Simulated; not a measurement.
A computed series for BaH2: response to strain and stress

Consider BaH2 (space group P-3m1, No. 164; a = 4.036 Å, c = 3.459 Å). Axes: x lies along a and z along c of the hexagonal cell.

Atoms relax in every strained cell; under biaxial strain the out-of-plane vector relaxes, under stress the whole cell.

Computed with PBE-D3(BJ), PAW, 420 eV (without spin-orbit coupling).

Notes on the quantities. electron mass: principal values.

```json
[
 {"change": "base", "electron mass": "0.29, 1.4, 1.4 mₑ", "band gap": "0.71 eV", "pressure": "0.00 GPa", "width of the top valence band": "3.01 eV", "volume per atom": "16.26 Å³"},
 {"change": "biaxial strain −2.23 %, plane normal [001]", "electron mass": "0.29, 1.3, 1.3 mₑ", "band gap": "0.48 eV", "pressure": "1.14 GPa", "width of the top valence band": "3.43 eV", "volume per atom": "15.26 Å³"},
 {"change": "biaxial strain −1.49 %, plane normal [001]", "electron mass": "[?]", "band gap": "[?]", "pressure": "[?]", "width of the top valence band": "[?]", "volume per atom": "[?]"},
 {"change": "biaxial strain +0.50 %, plane normal [001]", "electron mass": "0.29, 1.5, 1.5 mₑ", "band gap": "0.75 eV", "pressure": "-0.24 GPa", "width of the top valence band": "2.92 eV", "volume per atom": "16.49 Å³"},
 {"change": "biaxial strain +0.61 %, plane normal [001]", "electron mass": "0.29, 1.5, 1.5 mₑ", "band gap": "0.76 eV", "pressure": "-0.29 GPa", "width of the top valence band": "2.90 eV", "volume per atom": "16.55 Å³"},
 {"change": "biaxial strain +2.96 %, plane normal [001]", "electron mass": "0.30, 1.7, 1.7 mₑ", "band gap": "0.99 eV", "pressure": "-1.14 GPa", "width of the top valence band": "2.46 eV", "volume per atom": "17.87 Å³"},
 {"change": "biaxial strain +4.56 %, plane normal [001]", "electron mass": "0.30, 1.8, 1.8 mₑ", "band gap": "1.13 eV", "pressure": "-1.58 GPa", "width of the top valence band": "2.17 eV", "volume per atom": "18.94 Å³"},
 {"change": "isotropic strain +4.11 %", "electron mass": "0.30, 1.8, 1.8 mₑ", "band gap": "1.03 eV", "pressure": "-1.59 GPa", "width of the top valence band": "2.32 eV", "volume per atom": "18.35 Å³"},
 {"change": "1 GPa uniaxial compression along z", "electron mass": "0.28, 1.4, 1.4 mₑ", "band gap": "0.61 eV", "pressure": "–", "width of the top valence band": "3.19 eV", "volume per atom": "15.70 Å³"}
]
```

**Question.** Complete the table.

**Answer.** 
- biaxial strain −1.49 %, plane normal [001], electron mass: 0.29, 1.3, 1.3 mₑ
- biaxial strain −1.49 %, plane normal [001], band gap: 0.56 eV
- biaxial strain −1.49 %, plane normal [001], pressure: 0.72 GPa
- biaxial strain −1.49 %, plane normal [001], width of the top valence band: 3.29 eV
- biaxial strain −1.49 %, plane normal [001], volume per atom: 15.57 Å³

Effective masses come from finite differences of ±0.01 Å⁻¹. One number stands for values within 4 % of each other. Relaxations keep the symmetry that start and load share; stability was not tested. The base is a hypothetical CdI2-type structure; real BaH2 is orthorhombic (cotunnite type) at ambient conditions.
